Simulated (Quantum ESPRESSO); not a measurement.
# Refining one setting for CoSb₃ (Im-3, 16 atoms in the cell)

```yaml
crystal:
  lattice:
    - [-4.52660, 4.52660, 4.52660]
    - [4.52660, -4.52660, 4.52660]
    - [4.52660, 4.52660, -4.52660]
  atoms:
    - { symbol: Co, position: [0.00000, 0.00000, 0.50000] }
    - { symbol: Co, position: [0.50000, 0.50000, 0.50000] }
    - { symbol: Co, position: [0.00000, 0.50000, 0.00000] }
    - { symbol: Co, position: [0.50000, 0.00000, 0.00000] }
    - { symbol: Sb, position: [0.84126, 0.17511, 0.33385] }
    - { symbol: Sb, position: [0.15874, 0.82489, 0.66615] }
    - { symbol: Sb, position: [0.84126, 0.50741, 0.66615] }
    - { symbol: Sb, position: [0.15874, 0.49259, 0.33385] }
    - { symbol: Sb, position: [0.33385, 0.84126, 0.17511] }
    - { symbol: Sb, position: [0.66615, 0.15874, 0.82489] }
    - { symbol: Sb, position: [0.66615, 0.84126, 0.50741] }
    - { symbol: Sb, position: [0.33385, 0.15874, 0.49259] }
    - { symbol: Sb, position: [0.17511, 0.33385, 0.84126] }
    - { symbol: Sb, position: [0.82489, 0.66615, 0.15874] }
    - { symbol: Sb, position: [0.50741, 0.66615, 0.84126] }
    - { symbol: Sb, position: [0.49259, 0.33385, 0.15874] }
```

Method of the run: PBE, PSlibrary ultrasoft (PBE) pseudopotentials (plane waves; Quantum ESPRESSO).

The starting cell comes from a database of computed structures (which also holds hypothetical and non-ambient phases and stackings), without a prior relaxation at this level. Spin polarisation is off.

Held fixed: ecutwfc = 50 Ry; ecutrho = 300 Ry; occupations = smearing; smearing = fd; degauss = 0.0073499 Ry; potentials = {Co: Co.pbe-n-rrkjus_psl.1.0.0.UPF, Sb: Sb.pbe-n-rrkjus_psl.1.0.0.UPF}; conv_thr = 1e-11 Ry.

ΔF is the free energy per atom less that of the last row (automatic 5 5 5 0 0 0).

The series runs over K_POINTS = automatic 1 1 1 0 0 0; automatic 2 2 2 0 0 0; automatic 3 3 3 0 0 0; automatic 4 4 4 0 0 0; automatic 5 5 5 0 0 0.

**Question.** From which setting on does the pressure stay within 1 GPa of the last one?

**Answer.** From K_POINTS = automatic 2 2 2 0 0 0 on; the one before it is off by 3.5 GPa. The value it settles on is 1.6 GPa at this level of theory and with the other settings as held.

**Question.** From which setting on does the largest force stay within 0.005 eV/Å of the last one?

**Answer.** From K_POINTS = automatic 3 3 3 0 0 0 on; the one before it is off by 0.11 eV/Å. The value it settles on is 0.066 eV/Å at this level of theory and with the other settings as held.

```
K_POINTS               ΔF (meV/atom)  pressure (GPa)  largest force (eV/Å)  k-points  plane waves
---------------------  -------------  --------------  --------------------  --------  -----------
automatic 1 1 1 0 0 0          317.6            5.12                 0.658         1        14915
automatic 2 2 2 0 0 0           11.4            2.09                 0.175         3        14972
automatic 3 3 3 0 0 0           0.13            1.67                 0.065         4        14951
automatic 4 4 4 0 0 0          -0.42            1.64                 0.070         8        14979
automatic 5 5 5 0 0 0           0.00            1.63                 0.066        11        14985
```
